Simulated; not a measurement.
Model: monolayer WS2, 4x4 cell, one far atom fixed; cell 12.7 x 12.7 Å at 60°; in-plane lattice constant set by hand. Method: PBE-D3(BJ) (plane waves to 420 eV, PAW). Sampling: 1x1x1 k points. The slab states were run without spin polarisation. No spin-orbit coupling. No Hubbard U. Results hold for this cell, coverage and mesh. All energies are electronic energies at 0 K, without vibrations. Each state was relaxed from one prepared geometry.

One CH4 a cell is brought to monolayer WS2. Relaxed result near the molecule:

```
atom   x (Å)  y (Å)  z (Å)
-----  -----  -----  -----
S(15)  6.338  3.644  4.143
C(a0)  6.725  5.863  7.461
H(a1)  6.185  5.173  6.803
H(a2)  7.800  5.670  7.382
H(a3)  6.398  5.712  8.496
H(a4)  6.516  6.894  7.155
```

**Question.** What is the adsorption energy against the free CH4 and the slab before, and how much of it is dispersion?

**Answer.** -0.16 eV (negative: bound); the D3 term gives -0.17 eV of it. Its closest contacts to the rest of the cell: H(a1)...S(15) 3.07 Å, H(a1)...S(6) 3.26 Å, H(a2)...S(18) 3.32 Å.
